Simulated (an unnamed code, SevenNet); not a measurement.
# LaOF (P4/nmm, No. 129, 6 atoms in the cell; start mp-7100): properties by level of theory

```tsv
level (code)	lattice constant a (Å)	c axis length (Å)
SevenNet-0	(withheld)	5.850
SevenNet-l3i5	4.092	(withheld)
LDA (unnamed code)	4.001	5.711
PBEsol (unnamed code)	(withheld)	5.778
r²SCAN (unnamed code)	4.077	5.825
```

Problem. Complete the blanks.

Solution. 
- SevenNet-0, lattice constant a (Å): 4.097
- SevenNet-l3i5, c axis length (Å): 5.858
- PBEsol (unnamed code), lattice constant a (Å): 4.040

Caveats: the relaxation could not lower the start's symmetry, so the cell can be a saddle point above a distorted one (SevenNet-0, SevenNet-l3i5). The unnamed code's density-functional and Hartree–Fock values are scalar-relativistic unless marked +SOC, with PAW data made under PBE.

Static lattice: no zero-point or thermal effects.

A start named mp-… is a Materials Project structure, which need not be a measured phase.
